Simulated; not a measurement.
A (0001) superlattice of 9 layers of CdS and 5 of CdSe (both in the wurtzite type), in-plane lattice that of CdS; the cell holds Cd14S9Se5. The layers are 30.7 Å (CdS) and 18.5 Å (CdSe) thick, and the averaged potential energy of an electron has a slope of +0.9 MV/cm × e in CdS.

Calculation: PBE (plane waves to 420 eV, PAW). Spin–orbit coupling is left out. Its k-point mesh 9×9×1, Fermi–Dirac width 0.01 eV.

Problem. What slope does periodicity ask of CdSe, and what drop builds up across CdS?

Solution. The potential must return over a period, so the slope in CdSe is −(+0.9) × 30.7 / 18.5 = -1.5 MV/cm × e if the steps at the two interfaces cancel; the supercell shows -1.5. The drop across CdS is about 0.3 eV.
